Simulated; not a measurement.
Base system: CaO in the rock salt structure (space group Fm-3m, No. 225; a = 4.8307 Å). Axes: x, y, z lie along the cube axes.

Calculations: plane-wave PAW DFT at the PBE level (unnamed code 420 eV), scalar-relativistic without spin-orbit coupling.

Free-standing slabs (2 atom(s) a layer) normal to the z axis with 15 Å of vacuum; in-plane cell held at bulk.

One change was made to it. Results:

| quantity | base | after |
|---|---|---|
| valence-band top at Γ (three highest levels, from the VBM) | 0.00, 0.00, 0.00 eV | 0.00, 0.00, -0.01 eV |
| shortest interatomic distance | 2.415 Å | 2.359 Å |
| band gap | 3.66 eV | 2.96 eV |
| gap character | – | direct at Γ |

Name the change that was made.
A) 6 layers
B) 3 layers
C) 1 layer

A, 6 layers. For comparison, the band gap in the other runs: 3 layers gives 2.82 eV; 1 layer gives 2.15 eV.

No phonon test of stability was made. k-point labels follow each cell's own Brillouin zone.
